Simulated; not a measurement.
# Cs, element substitutions

Start from Cs in the bcc (W type) structure (space group Im-3m, No. 229; a = 6.0106 Å).

Each row replaces one element on all its sites; cell and atoms are relaxed.

Levels (PAW): PBEsol (420 eV, scalar-relativistic without spin-orbit coupling); r2SCAN (500 eV, without spin-orbit coupling).

Pressures by level, all at the geometries relaxed with PBEsol:

```
case      PBEsol   r2SCAN
-------  -------  -------
base     0.0 GPa  0.3 GPa
Cs → Ca  0.0 GPa  1.3 GPa
Cs → Ba  0.0 GPa  1.1 GPa
Cs → Sr  0.0 GPa  1.1 GPa
```

Single points use the geometry relaxed with PBEsol. Their cutoffs differ, which shifts pressures a little. No phonon test of stability was made. The final runs are not spin-polarised. This is not the structure that Ca has at room temperature and ambient pressure. This is not the structure that Sr has at room temperature and ambient pressure.
